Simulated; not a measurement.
Consider PbSe in the rock salt structure (space group Fm-3m, No. 225; a = 6.218 Å). Axes: x, y, z lie along the cube axes.

Level of theory: DFT with PBE, PAW potentials and a 420 eV plane-wave cutoff, no SOC.

Before the change:

- Band gap = 0.43 eV
- Pressure = -0.01 GPa

One thing is altered: the cell is stretched by 3.59 % along z with no lateral relaxation, atoms relaxed at fixed cell.

Problem. How does this affect the energy relative to the base?

Solution. The energy increases by 12 meV/atom.

Problem. Predict the new band gap.

Solution. The band gap goes up by 0.07 eV, from 0.43 eV to 0.50 eV.

Problem. How does this affect the pressure?

Solution. The pressure (mean of the normal stresses, compression positive) decreases by 1.37 GPa, from -0.01 GPa to -1.38 GPa.

Spin-orbit coupling, missing from the scalar runs, can matter with Pb. The cells carry an imposed strain or load. Stability against distortions was not tested.
